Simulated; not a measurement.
zinc blende InAs, (001) cell, strained to InP +1.0% (held in plane at the lattice of InP strained by +1 %): strain -2.70 and -2.70 % in plane, +2.75 % along the normal after relaxing.

```yaml
crystal:
  lattice:
    - [4.25690, 0.00000, 0.00000]
    - [0.00000, 4.25690, 0.00000]
    - [0.00000, 0.00000, 6.35743]
  atoms:
    - { symbol: In, position: [0.00000, 0.00000, 0.00000] }
    - { symbol: As, position: [0.50000, 0.00000, 0.25000] }
    - { symbol: In, position: [0.50000, 0.50000, 0.50000] }
    - { symbol: As, position: [0.00000, 0.50000, 0.75000] }
```

Levels used, each named beside its values: PBE (plane waves to 420 eV, PAW); r2SCAN (plane waves to 500 eV, PAW); PBE with spin-orbit coupling (plane waves to 420 eV, PAW); HSE06 (plane waves to 420 eV, PAW); HSE06 with spin-orbit coupling (plane waves to 420 eV, PAW). Geometries and values that name no level are of the first. Values not marked SOC have no spin–orbit coupling; PBE gaps are too small against experiment. Its k-point mesh 7×7×5, Fermi–Dirac width 0.01 eV. HSE06 ran on meshes of its own (5×5×3, 4×4×3); its edges and gaps are taken over the mesh and over extra points off it, mostly where PBE has its edges.

All levels ran on one geometry.

```json
[
 {"level": "PBE", "mesh": "7×7×5", "gap (eV)": "under 0.05", "valence edge over the mean potential (eV)": "–", "conduction edge (eV)": "–"},
 {"level": "r2SCAN", "mesh": "7×7×5", "gap (eV)": "under 0.05", "valence edge over the mean potential (eV)": "–", "conduction edge (eV)": "–"},
 {"level": "HSE06", "mesh": "5×5×3", "gap (eV)": "(withheld)", "valence edge over the mean potential (eV)": "(withheld)", "conduction edge (eV)": "(withheld)"},
 {"level": "PBE+SOC", "mesh": "7×7×5", "gap (eV)": "under 0.05", "valence edge over the mean potential (eV)": "–", "conduction edge (eV)": "–"},
 {"level": "HSE06+SOC", "mesh": "4×4×3", "gap (eV)": "(withheld)", "valence edge over the mean potential (eV)": "–", "conduction edge (eV)": "–"}
]
```

Task: Some entries are withheld; supply them.

Result: 
- HSE06, gap (eV): 0.18
- HSE06, valence edge over the mean potential (eV): 1.63
- HSE06, conduction edge (eV): 1.81
- HSE06+SOC, gap (eV): 0.07
